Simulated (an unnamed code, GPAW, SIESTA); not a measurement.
# Ga₂HgTe₄ (I-4, 7 atoms in the cell) computed with different codes at matched settings

Self-consistent single point.

```
Ga2HgTe4
1.0
   -3.10161     3.10161     5.95895
    3.10161    -3.10161     5.95895
    3.10161     3.10161    -5.95895
Ga Hg Te
2 1 4
Cartesian
  0.00000   0.00000   5.95895
  3.10161   0.00000   2.97948
  0.00000   0.00000   0.00000
 -1.39740   1.52444   4.31655
  1.52444   1.39740   7.60136
  4.49901   1.57717  -1.64241
  1.57717   1.70421   1.64241
```

Shared settings, as the unnamed code writes them: kpoints.mp_grid.grid = 2 2 2; scf.occupations.method = fermi_dirac; scf.occupations.width = 0.01 eV. Potentials and cutoffs stand in the table.

```tsv
code	model	pressure (GPa)	largest force (eV/Å)	gap on the mesh (eV)	cutoff
SIESTA	GGA PBEsol, numerical atomic orbitals DZP, PseudoDojo PBEsol standard norm-conserving potentials (rewritten from UPF to PSML)	-0.09	0.352	0.730	grid 350 Ry
unnamed code	PBEsol, default PAW files made with PBE	-0.85	0.081	0.677	default
GPAW	PBEsol, GPAW PAW datasets PBEsol (made by gpaw-setup)	-0.83	0.084	0.710	600 eV
```

Gaps are read on the mesh.

On the unnamed code's run: spin-orbit coupling is off.

The spread over the programs that give each value: pressure within 0.76 GPa; largest force within 0.271 eV/Å; gap on the mesh within 0.053 eV.

SIESTA uses small atom-centred bases, whose incompleteness enters pressures, forces and empty levels differently from a plane-wave cutoff. The unnamed code's pressure is given at a fixed set of plane waves, as the other plane-wave codes print theirs. In the force vectors, SIESTA (by 0.311) lies more than 0.08 eV/Å from the median of the plane-wave programs.

On the base mesh (3 3 3) the same programs gave: the unnamed code pressure -1.00 GPa, gap on the mesh 0.683 eV; GPAW pressure -0.98 GPa, gap on the mesh 0.718 eV; SIESTA pressure -0.25 GPa, gap on the mesh 0.741 eV.

The starting cell comes from a database of computed structures (which also holds hypothetical and non-ambient phases and stackings), without a prior relaxation at this level.

Left out of this page: CP2K (on another mesh).

Keys are those of the unnamed code.
